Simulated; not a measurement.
A set of related cells and their density of states at the Fermi level.

Cell A: Cr (bcc, Im-3m), 1 atom in the cell; spin state with PBE: run without spin, so the values are for non-magnetic Cr and leave out its antiferromagnetic order, which changes the states at the Fermi level; k-point mesh 30×30×30 on the run's own vectors.
Cr is taken in the cubic space group Im-3m (No. 229), the bcc (W type) structure, Pearson symbol cI2. Conventional cell: a = b = c = 2.848 Å, α = β = γ = 90.00°. Cr on 2a is surrounded by 8 Cr at 2.467 Å and 6 Cr at 2.848 Å. (Neighbours: up to the widest gap in distance over summed covalent radii, below 1.35, at either atom.)
(The calculation used a cell of 1 atom; values per cell refer to that cell.)

Cell B: Mo (bcc, Im-3m), 1 atom in the cell; spin state with PBE: run without spin, k-point mesh 26×26×26 on the run's own vectors.
```yaml
crystal:
  lattice:
    - [-1.58060, 1.58060, 1.58060]
    - [1.58060, -1.58060, 1.58060]
    - [1.58060, 1.58060, -1.58060]
  atoms:
    - { symbol: Mo, position: [0.00000, 0.00000, 0.00000] }
```

Computed with an electronic-structure code (plane waves, PAW), its PAW set soft_1, cutoff 420 eV, 500 eV for r2SCAN. The structures are at rest with PBE; other levels are single points on them. Neutral cells; Fermi-Dirac smearing of at most 0.10 eV in the solids, energies taken to zero width. The lattices are those relaxed with PBE, so at other levels the solids can be strained, which adds to the spread. Spin-orbit coupling is left out. A dispersion term ran beside these levels; it doesn't touch the electrons. Both spins, broadened by a Gaussian of 0.2 eV on the run's mesh.

Task: What does PBE give for the density of states at the Fermi level of each cell (states/eV per atom)?

Result: 
```tsv
cell	PBE
A	0.72
B	0.64
```

With PBE the value of A exceeds that of B by 0.08 states/eV per atom.

Task: Does the picture change with the functional?

Result: 
```csv
cell,r2SCAN
A,0.63
B,0.57
```

With r2SCAN the value of A exceeds that of B by 0.06 states/eV per atom.

The program is a quantum-chemistry and plane-wave code.
